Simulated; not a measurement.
Start of a relaxation of GaP/GaP0.75As0.25 wurtzite (0001) superlattice on GaP (GaP held in this type, which need not be the stable form; the alloy is one fixed pattern in a 16-atom cell, repeated, and so ordered):

```yaml
crystal:
  lattice:
    - [7.76319, 0.00000, 0.00000]
    - [-3.88159, 6.72312, 0.00000]
    - [0.00000, 0.00000, 38.73160]
  atoms:
    - { symbol: Ga, position: [0.16667, 0.33333, 0.00000] }
    - { symbol: Ga, position: [0.16667, 0.83333, 0.00000] }
    - { symbol: Ga, position: [0.66667, 0.33333, 0.00000] }
    - { symbol: Ga, position: [0.66667, 0.83333, 0.00000] }
    - { symbol: P, position: [0.16667, 0.33333, 0.06209] }
    - { symbol: P, position: [0.16667, 0.83333, 0.06209] }
    - { symbol: P, position: [0.66667, 0.33333, 0.06209] }
    - { symbol: P, position: [0.66667, 0.83333, 0.06209] }
    - { symbol: Ga, position: [0.33333, 0.16667, 0.08256] }
    - { symbol: Ga, position: [0.33333, 0.66667, 0.08256] }
    - { symbol: Ga, position: [0.83333, 0.16667, 0.08256] }
    - { symbol: Ga, position: [0.83333, 0.66667, 0.08256] }
    - { symbol: P, position: [0.33333, 0.16667, 0.14465] }
    - { symbol: P, position: [0.33333, 0.66667, 0.14465] }
    - { symbol: P, position: [0.83333, 0.16667, 0.14465] }
    - { symbol: P, position: [0.83333, 0.66667, 0.14465] }
    - { symbol: Ga, position: [0.16667, 0.33333, 0.16513] }
    - { symbol: Ga, position: [0.16667, 0.83333, 0.16513] }
    - { symbol: Ga, position: [0.66667, 0.33333, 0.16513] }
    - { symbol: Ga, position: [0.66667, 0.83333, 0.16513] }
    - { symbol: P, position: [0.16667, 0.33333, 0.22722] }
    - { symbol: P, position: [0.16667, 0.83333, 0.22722] }
    - { symbol: P, position: [0.66667, 0.33333, 0.22722] }
    - { symbol: P, position: [0.66667, 0.83333, 0.22722] }
    - { symbol: Ga, position: [0.33333, 0.16667, 0.24769] }
    - { symbol: Ga, position: [0.33333, 0.66667, 0.24769] }
    - { symbol: Ga, position: [0.83333, 0.16667, 0.24769] }
    - { symbol: Ga, position: [0.83333, 0.66667, 0.24769] }
    - { symbol: P, position: [0.33333, 0.16667, 0.30978] }
    - { symbol: P, position: [0.33333, 0.66667, 0.30978] }
    - { symbol: P, position: [0.83333, 0.16667, 0.30978] }
    - { symbol: P, position: [0.83333, 0.66667, 0.30978] }
    - { symbol: Ga, position: [0.16667, 0.33333, 0.33026] }
    - { symbol: Ga, position: [0.16667, 0.83333, 0.33026] }
    - { symbol: Ga, position: [0.66667, 0.33333, 0.33026] }
    - { symbol: Ga, position: [0.66667, 0.83333, 0.33026] }
    - { symbol: P, position: [0.16667, 0.33333, 0.39235] }
    - { symbol: P, position: [0.16667, 0.83333, 0.39235] }
    - { symbol: P, position: [0.66667, 0.33333, 0.39235] }
    - { symbol: P, position: [0.66667, 0.83333, 0.39235] }
    - { symbol: Ga, position: [0.33333, 0.16667, 0.41282] }
    - { symbol: Ga, position: [0.33333, 0.66667, 0.41282] }
    - { symbol: Ga, position: [0.83333, 0.16667, 0.41282] }
    - { symbol: Ga, position: [0.83333, 0.66667, 0.41282] }
    - { symbol: P, position: [0.33333, 0.16667, 0.47491] }
    - { symbol: P, position: [0.33333, 0.66667, 0.47491] }
    - { symbol: P, position: [0.83333, 0.16667, 0.47491] }
    - { symbol: P, position: [0.83333, 0.66667, 0.47491] }
    - { symbol: Ga, position: [0.16667, 0.33333, 0.49539] }
    - { symbol: Ga, position: [0.16667, 0.83333, 0.49539] }
    - { symbol: Ga, position: [0.66667, 0.33333, 0.49539] }
    - { symbol: Ga, position: [0.66667, 0.83333, 0.49539] }
    - { symbol: As, position: [0.16667, 0.33333, 0.55863] }
    - { symbol: P, position: [0.16667, 0.83333, 0.55863] }
    - { symbol: P, position: [0.66667, 0.33333, 0.55863] }
    - { symbol: P, position: [0.66667, 0.83333, 0.55863] }
    - { symbol: Ga, position: [0.33333, 0.16667, 0.57949] }
    - { symbol: Ga, position: [0.33333, 0.66667, 0.57949] }
    - { symbol: Ga, position: [0.83333, 0.16667, 0.57949] }
    - { symbol: Ga, position: [0.83333, 0.66667, 0.57949] }
    - { symbol: As, position: [0.33333, 0.16667, 0.64273] }
    - { symbol: P, position: [0.33333, 0.66667, 0.64273] }
    - { symbol: P, position: [0.83333, 0.16667, 0.64273] }
    - { symbol: P, position: [0.83333, 0.66667, 0.64273] }
    - { symbol: Ga, position: [0.16667, 0.33333, 0.66359] }
    - { symbol: Ga, position: [0.16667, 0.83333, 0.66359] }
    - { symbol: Ga, position: [0.66667, 0.33333, 0.66359] }
    - { symbol: Ga, position: [0.66667, 0.83333, 0.66359] }
    - { symbol: As, position: [0.16667, 0.33333, 0.72684] }
    - { symbol: P, position: [0.16667, 0.83333, 0.72684] }
    - { symbol: P, position: [0.66667, 0.33333, 0.72684] }
    - { symbol: P, position: [0.66667, 0.83333, 0.72684] }
    - { symbol: Ga, position: [0.33333, 0.16667, 0.74769] }
    - { symbol: Ga, position: [0.33333, 0.66667, 0.74769] }
    - { symbol: Ga, position: [0.83333, 0.16667, 0.74769] }
    - { symbol: Ga, position: [0.83333, 0.66667, 0.74769] }
    - { symbol: As, position: [0.33333, 0.16667, 0.81094] }
    - { symbol: P, position: [0.33333, 0.66667, 0.81094] }
    - { symbol: P, position: [0.83333, 0.16667, 0.81094] }
    - { symbol: P, position: [0.83333, 0.66667, 0.81094] }
    - { symbol: Ga, position: [0.16667, 0.33333, 0.83180] }
    - { symbol: Ga, position: [0.16667, 0.83333, 0.83180] }
    - { symbol: Ga, position: [0.66667, 0.33333, 0.83180] }
    - { symbol: Ga, position: [0.66667, 0.83333, 0.83180] }
    - { symbol: As, position: [0.16667, 0.33333, 0.89504] }
    - { symbol: P, position: [0.16667, 0.83333, 0.89504] }
    - { symbol: P, position: [0.66667, 0.33333, 0.89504] }
    - { symbol: P, position: [0.66667, 0.83333, 0.89504] }
    - { symbol: Ga, position: [0.33333, 0.16667, 0.91590] }
    - { symbol: Ga, position: [0.33333, 0.66667, 0.91590] }
    - { symbol: Ga, position: [0.83333, 0.16667, 0.91590] }
    - { symbol: Ga, position: [0.83333, 0.66667, 0.91590] }
    - { symbol: As, position: [0.33333, 0.16667, 0.97914] }
    - { symbol: P, position: [0.33333, 0.66667, 0.97914] }
    - { symbol: P, position: [0.83333, 0.16667, 0.97914] }
    - { symbol: P, position: [0.83333, 0.66667, 0.97914] }
```

All values below come from PBE (plane waves to 420 eV, PAW). Spin–orbit coupling is left out. Its k-point mesh 5×5×1, Fermi–Dirac width 0.01 eV.

Held fixed: cell quantities a, b, angles; free forces relaxed under 0.025 eV/Å.

Problem. What does it relax into, and how much energy is released?

Solution. The energy falls by 0.520 eV, and the end has space group Cm, which the start had and the run cannot lower.

```yaml
crystal:
  lattice:
    - [7.76319, 0.00000, 0.00000]
    - [-3.88159, 6.72312, 0.00000]
    - [0.00000, 0.00000, 38.63469]
  atoms:
    - { symbol: Ga, position: [0.16339, 0.33661, 0.99935] }
    - { symbol: Ga, position: [0.16328, 0.82698, 0.99989] }
    - { symbol: Ga, position: [0.67302, 0.33672, 0.99989] }
    - { symbol: Ga, position: [0.66671, 0.83329, 0.99967] }
    - { symbol: P, position: [0.16608, 0.33392, 0.06136] }
    - { symbol: P, position: [0.16585, 0.83214, 0.06171] }
    - { symbol: P, position: [0.66786, 0.33415, 0.06171] }
    - { symbol: P, position: [0.66675, 0.83325, 0.06161] }
    - { symbol: Ga, position: [0.33316, 0.16684, 0.08199] }
    - { symbol: Ga, position: [0.33328, 0.66646, 0.08250] }
    - { symbol: Ga, position: [0.83354, 0.16672, 0.08250] }
    - { symbol: Ga, position: [0.83325, 0.66675, 0.08268] }
    - { symbol: P, position: [0.33327, 0.16673, 0.14408] }
    - { symbol: P, position: [0.33349, 0.66669, 0.14441] }
    - { symbol: P, position: [0.83331, 0.16651, 0.14441] }
    - { symbol: P, position: [0.83321, 0.66679, 0.14452] }
    - { symbol: Ga, position: [0.16679, 0.33321, 0.16515] }
    - { symbol: Ga, position: [0.16691, 0.83367, 0.16513] }
    - { symbol: Ga, position: [0.66633, 0.33309, 0.16513] }
    - { symbol: Ga, position: [0.66659, 0.83341, 0.16529] }
    - { symbol: P, position: [0.16671, 0.33329, 0.22710] }
    - { symbol: P, position: [0.16681, 0.83349, 0.22708] }
    - { symbol: P, position: [0.66651, 0.33319, 0.22708] }
    - { symbol: P, position: [0.66661, 0.83339, 0.22718] }
    - { symbol: Ga, position: [0.33332, 0.16668, 0.24796] }
    - { symbol: Ga, position: [0.33320, 0.66659, 0.24795] }
    - { symbol: Ga, position: [0.83341, 0.16680, 0.24795] }
    - { symbol: Ga, position: [0.83339, 0.66661, 0.24786] }
    - { symbol: P, position: [0.33331, 0.16669, 0.30991] }
    - { symbol: P, position: [0.33321, 0.66655, 0.30989] }
    - { symbol: P, position: [0.83345, 0.16679, 0.30989] }
    - { symbol: P, position: [0.83339, 0.66661, 0.30977] }
    - { symbol: Ga, position: [0.16668, 0.33332, 0.33080] }
    - { symbol: Ga, position: [0.16646, 0.83324, 0.33067] }
    - { symbol: Ga, position: [0.66676, 0.33354, 0.33067] }
    - { symbol: Ga, position: [0.66679, 0.83321, 0.33058] }
    - { symbol: P, position: [0.16671, 0.33329, 0.39280] }
    - { symbol: P, position: [0.16630, 0.83318, 0.39260] }
    - { symbol: P, position: [0.66682, 0.33370, 0.39260] }
    - { symbol: P, position: [0.66689, 0.83311, 0.39248] }
    - { symbol: Ga, position: [0.33377, 0.16623, 0.41347] }
    - { symbol: Ga, position: [0.33400, 0.66761, 0.41333] }
    - { symbol: Ga, position: [0.83239, 0.16600, 0.41333] }
    - { symbol: Ga, position: [0.83324, 0.66676, 0.41361] }
    - { symbol: P, position: [0.33411, 0.16589, 0.47544] }
    - { symbol: P, position: [0.33453, 0.66832, 0.47522] }
    - { symbol: P, position: [0.83168, 0.16547, 0.47522] }
    - { symbol: P, position: [0.83315, 0.66685, 0.47566] }
    - { symbol: Ga, position: [0.16630, 0.33370, 0.49479] }
    - { symbol: Ga, position: [0.16629, 0.83242, 0.49652] }
    - { symbol: Ga, position: [0.66758, 0.33371, 0.49652] }
    - { symbol: Ga, position: [0.66668, 0.83332, 0.49680] }
    - { symbol: As, position: [0.16584, 0.33416, 0.55852] }
    - { symbol: P, position: [0.16541, 0.83144, 0.55858] }
    - { symbol: P, position: [0.66856, 0.33459, 0.55858] }
    - { symbol: P, position: [0.66691, 0.83309, 0.55904] }
    - { symbol: Ga, position: [0.33724, 0.16276, 0.57878] }
    - { symbol: Ga, position: [0.33721, 0.67444, 0.58060] }
    - { symbol: Ga, position: [0.82556, 0.16279, 0.58060] }
    - { symbol: Ga, position: [0.83335, 0.66665, 0.58045] }
    - { symbol: As, position: [0.33473, 0.16527, 0.64244] }
    - { symbol: P, position: [0.33520, 0.66993, 0.64256] }
    - { symbol: P, position: [0.83007, 0.16480, 0.64256] }
    - { symbol: P, position: [0.83306, 0.66694, 0.64280] }
    - { symbol: Ga, position: [0.16273, 0.33727, 0.66222] }
    - { symbol: Ga, position: [0.16246, 0.82553, 0.66465] }
    - { symbol: Ga, position: [0.67447, 0.33754, 0.66465] }
    - { symbol: Ga, position: [0.66675, 0.83325, 0.66451] }
    - { symbol: As, position: [0.16525, 0.33475, 0.72601] }
    - { symbol: P, position: [0.16444, 0.82994, 0.72656] }
    - { symbol: P, position: [0.67006, 0.33556, 0.72656] }
    - { symbol: P, position: [0.66709, 0.83291, 0.72681] }
    - { symbol: Ga, position: [0.33709, 0.16291, 0.74606] }
    - { symbol: Ga, position: [0.33736, 0.67416, 0.74849] }
    - { symbol: Ga, position: [0.82584, 0.16264, 0.74849] }
    - { symbol: Ga, position: [0.83323, 0.66677, 0.74862] }
    - { symbol: As, position: [0.33476, 0.16524, 0.80985] }
    - { symbol: P, position: [0.33558, 0.67006, 0.81041] }
    - { symbol: P, position: [0.82994, 0.16442, 0.81041] }
    - { symbol: P, position: [0.83293, 0.66707, 0.81089] }
    - { symbol: Ga, position: [0.16291, 0.33709, 0.82985] }
    - { symbol: Ga, position: [0.16303, 0.82602, 0.83244] }
    - { symbol: Ga, position: [0.67398, 0.33697, 0.83244] }
    - { symbol: Ga, position: [0.66661, 0.83339, 0.83257] }
    - { symbol: As, position: [0.16529, 0.33471, 0.89358] }
    - { symbol: P, position: [0.16503, 0.83013, 0.89438] }
    - { symbol: P, position: [0.66987, 0.33497, 0.89438] }
    - { symbol: P, position: [0.66683, 0.83317, 0.89486] }
    - { symbol: Ga, position: [0.33670, 0.16330, 0.91384] }
    - { symbol: Ga, position: [0.33653, 0.67291, 0.91646] }
    - { symbol: Ga, position: [0.82709, 0.16347, 0.91646] }
    - { symbol: Ga, position: [0.83343, 0.66657, 0.91621] }
    - { symbol: As, position: [0.33382, 0.16618, 0.97760] }
    - { symbol: P, position: [0.33415, 0.66804, 0.97843] }
    - { symbol: P, position: [0.83196, 0.16585, 0.97843] }
    - { symbol: P, position: [0.83318, 0.66682, 0.97832] }
```
